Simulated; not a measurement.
We consider SiS2 (Ibam, No. 72), described by PBE0 (PAW).

Settings: plane-wave cutoff 500 eV, 6×6×6 k mesh, Fermi–Dirac smearing 0.05 eV, scalar-relativistic PAW data made under PBE.

Cell (relaxed with r²SCAN):

```cif
data_S4Si2
_chemical_formula_sum 'Si2 S4'
_space_group_name_H-M_alt 'P 1'
_space_group_IT_number 1
_cell_length_a 6.37055
_cell_length_b 6.37055
_cell_length_c 6.37055
_cell_angle_alpha 128.399
_cell_angle_beta 125.809
_cell_angle_gamma 78.099
loop_
_space_group_symop_operation_xyz
  'x, y, z'
loop_
_atom_site_label
_atom_site_type_symbol
_atom_site_fract_x
_atom_site_fract_y
_atom_site_fract_z
_atom_site_occupancy
Si1 Si 0.00000 0.75000 0.75000 1
Si2 Si 0.00000 0.25000 0.25000 1
S1 S 0.68558 0.88523 0.80035 1
S2 S 0.08488 0.38523 0.69965 1
S3 S 0.91512 0.61477 0.30035 1
S4 S 0.31442 0.11477 0.19965 1
```

**Question.** Estimate the band gap that the calculation returns.

**Answer.** 
band gap: 4.84 eV (on the SCF k mesh)

Note: exact exchange on metals is sensitive to the k mesh and can open a false gap; cell and atoms aren't relaxed at this level (largest force component 0.13 eV/Å).

Static lattice: no zero-point or thermal effects.

The program is an electronic-structure code.
